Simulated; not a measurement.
A calculation on spinel CdAl2O4 returned lattice constant a 8.295 Å, cohesive energy 6.33 eV/atom.

Question: Which level of theory produced these numbers?
(A) PBE
(B) r²SCAN
(C) LDA
(D) HSE06

Answer: C, LDA

The others give: PBE 8.465 Å, 5.28 eV/atom; r²SCAN 8.375 Å, 5.50 eV/atom; HSE06 8.367 Å, 5.20 eV/atom.

Unless a cell is named, each level is at its own relaxed cell (HSE06 10.46, LDA 10.19, PBE 10.83, r²SCAN 10.49 Å³/atom).

The program's density-functional and Hartree–Fock values are scalar-relativistic unless marked +SOC, with PAW data made under PBE.
